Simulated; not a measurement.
Consider a (001) superlattice of 7 double layers of CdS and 3 of CdSe (both in the zinc blende type), in-plane lattice that of InP; the cell holds Cd10S7Se3 (CdS and CdSe held in this type, which need not be the stable form).

Computed with PBE (plane waves to 420 eV, PAW). No spin–orbit coupling; PBE gaps are too small against experiment. Its k-point mesh 6×6×1, Fermi–Dirac width 0.01 eV.

### Question
Predict its period and gap.

### Answer
The period comes out as 30.34 Å. The in-plane lattice vector is 4.215 Å. The strain of bulk CdS held on this lattice, in plane and along the normal is +0.59 %, then -0.80 % and the strain of bulk CdSe held on this lattice, in plane and along the normal comes out as -3.80 %, then +5.07 %. The PBE gap of the superlattice over the mesh and listed points off it comes out as 0.69 eV.
